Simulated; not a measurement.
The reference is SnS in the zinc blende structure (space group F-43m, No. 216; a cell from a computed database, its experimental status unchecked; relaxed with 0.1 eV smearing).

```
SnS
1.0
    0.00000     3.20520     3.20520
    3.20520     0.00000     3.20520
    3.20520     3.20520     0.00000
Sn S
1 1
Direct
  0.00000   0.00000   0.00000
  0.25000   0.25000   0.25000
```

Cartesian axes are those of the cell as printed.

The values are results of plane-wave PAW DFT at the PBEsol level (unnamed code 420 eV), no spin-orbit coupling, not measurements.

It is then changed as follows: the cell is stretched by 3.85 % along y with no lateral relaxation; the atoms relax in the strained cell.

Problem. Predict the stress tensor and what it implies for the stiffness.

Solution. Stress of the strained cell less that of the base (GPa, compression positive):
```
   -1.3     0.0     0.0
    0.0    -1.4     0.0
    0.0     0.0    -1.3
```

Then −Δσ_ii/ε with ε = 0.0385 gives secant stiffness values (nonlinear terms included at this strain): C22 ≈ 35 GPa, C12 ≈ 35 GPa and C23 ≈ 35 GPa.

As a check, the harmonic strain energy −½ V₀ Δσ:ε is 5.4 meV/atom; the computed energy rise is 5.3 meV/atom.

Stability against distortions was not tested. The final runs are not spin-polarised.
